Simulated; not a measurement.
Starting geometry of a relaxation of a model of amorphous Si₄₅C₂₇N₂₄, as a machine-learned potential (CHGNet) and a short ab initio anneal left it, thermal displacements included (the thermostat lags, so the frame can be far hotter than the set 300 K). It is a model cell: composition and starting density were chosen by hand, and all elements were melted together.

```xyz
96
Lattice="10.8294 0.0000 0.0000 0.0000 10.8294 0.0000 0.0000 0.0000 10.8294" Properties=species:S:1:pos:R:3 pbc="T T T"
Si     9.9861     7.9701     4.4211
Si     8.9035     9.9352     9.7143
Si     2.0754     6.2120     7.2698
Si     3.7487     3.9060     7.9905
Si     6.2991     1.6926     3.5305
Si     6.7358     4.1353     4.2264
Si     2.4920     0.7893     9.8317
Si     6.7765     6.1551     5.8150
Si     3.6776     0.0835     1.9231
Si     9.6083     3.1109     5.2761
Si     5.1938     5.9436     2.0601
Si     4.6101     8.5029     5.9323
Si     0.2519    10.7009     7.9279
Si     6.0125     0.7800     1.2066
Si     0.3836     4.7401     8.4137
Si     6.6643     8.2314     1.0714
Si     1.3229     4.6732     5.2999
Si     1.0422     3.7078     2.1654
Si     2.8521     1.4170     6.7565
Si     7.3165     4.3820     7.2428
Si     4.8666    10.4100     8.1796
Si     7.2815     1.9816    10.4834
Si     2.2364     6.1664     3.4120
Si     7.8620     5.1413     0.7569
Si     4.0376     9.4394    10.7075
Si     9.4919     7.6645     1.0766
Si     8.7791     0.4935     7.0480
Si     2.2858     8.3026     8.1329
Si    10.0842    10.7844     3.9687
Si     9.7510     5.9877     5.8134
Si     1.0552     8.8665    10.3588
Si     7.9550     6.3133     2.8273
Si     8.4385     7.3624     9.1856
Si     9.4944     2.4232     2.9399
Si     3.8347     3.9312     3.3697
Si     4.0289    10.5134     4.3924
Si     9.0773     2.7527     7.6119
Si    10.1539     3.6120    10.5400
Si     5.6512     3.6948    10.0488
Si     1.6237     2.0840     4.4034
Si     6.1365     6.4043     9.0786
Si     1.0558     6.1445     0.6546
Si     5.8702     0.4974     5.7800
Si     2.7763     4.3521    10.4145
Si     1.8860     9.5734     5.2498
C      5.5928     6.9409    10.8238
C      2.2894     4.7671     8.6177
C      2.4136     2.5883     2.8288
C      1.0941     3.0712     0.3735
C      8.2573     8.8479     0.4626
C      6.1365     4.7126     8.6251
C      2.7611     1.6516     1.7680
C      9.1647     6.3052    10.7342
C      8.9077    10.1573     5.3960
C      2.8357     5.7999     0.5772
C      5.8981     4.4383     5.8707
C      2.1513     3.1367     5.7627
C      9.2021     0.5592     2.1426
C      8.8554     0.1598     1.0197
C      4.8082     7.6298     8.6143
C      5.8653     5.4155     0.4446
C      8.1271     2.9991     3.9446
C     10.4930     5.4028    10.2377
C      4.5804     7.7130     9.9482
C      5.3991     9.8376     1.0997
C      4.5339     4.1184     6.2483
C     10.6024     1.7722     4.3842
C      4.1996     8.6792     7.7073
C      7.6546    10.7016     8.4084
C      2.1379     1.7715     0.5032
C      3.6091     3.9033     5.3211
C      2.4526     0.4949     5.1475
N      3.9653     3.3019     9.6698
N      8.3409     5.7774     6.9801
N      1.1832     9.4092     7.0330
N      5.9998     7.5926     5.9826
N      0.2443     9.3628     4.0042
N      4.5026     0.8509     7.1588
N     10.7112     9.7172     9.4574
N      1.7181     1.0434     8.2498
N      8.9370     8.8952     5.5358
N      6.3953     7.2418     2.4575
N      3.3797     8.8330     4.6504
N      9.2292     7.4916     2.8833
N      3.3870     6.1423     1.7764
N      0.3362     5.6548     7.0185
N      0.4108     7.7951     0.8657
N      6.5251    10.3353     7.7534
N      4.0458    10.7084     9.6139
N      2.5481     9.8635     0.6857
N      7.3924     5.7529     4.3400
N     10.4481     4.6541     4.9534
N      1.0930     5.4554     2.2937
N     10.2697     3.2364     8.6886
N      8.5294     3.4499     0.4593
N      5.4913     3.2212     3.4217
```

All values below come from PBE, scalar-relativistic without spin-orbit coupling (plane waves to 420 eV, PAW). Sampling: the zone centre alone; Fermi-Dirac width 0.02 eV; no spin polarisation. The cell may change its volume and shape.

Neighbours within Si-Si 2.60 Å, Si-C 2.19 Å, Si-N 2.20 Å, C-C 1.78 Å, C-N 1.48 Å, N-N 1.70 Å count as bonded. Two cations that share two anions don't count as bonded, nor two that share one unless they lie closer than Si-Si 2.38 Å, Si-C 2.00 Å, C-C 1.63 Å.

### Question
What does the relaxation do?

### Answer
The energy falls by 229 meV/atom in 32 steps, and the largest force component goes from 5.07 to 0.019 eV/Å. Self-consistency was reached. The volume changes by -3.9 %, to 1219.9 Å³ (the energy change holds a step of up to some meV/atom where a fresh plane-wave basis is taken at the new cell). Stress components of up to 0.1 GPa stay. Mean coordination at one set of cut-offs (metal atoms count anions alone where O, N, F or Cl are present): Si 3.67 to 3.98, C 3.33 to 3.59, N 2.88 to 2.92. A later run seeded with moments lost them.

### Question
Which 12 atoms move most, and how (Å, apart from the cell's own change and a common shift)?

### Answer

```csv
atom,dx,dy,dz
N86,-0.67,0.64,0.78
Si23,-1.02,0.06,0.29
N88,0.17,-0.12,0.85
Si7,0.47,0.64,-0.27
N76,-0.47,-0.37,-0.48
Si14,0.73,-0.15,0.10
C59,-0.36,-0.44,0.48
Si43,-0.24,-0.34,-0.46
N92,-0.08,-0.14,0.58
C69,0.35,-0.42,0.12
Si33,0.47,-0.26,-0.15
Si2,0.21,-0.49,0.06
```
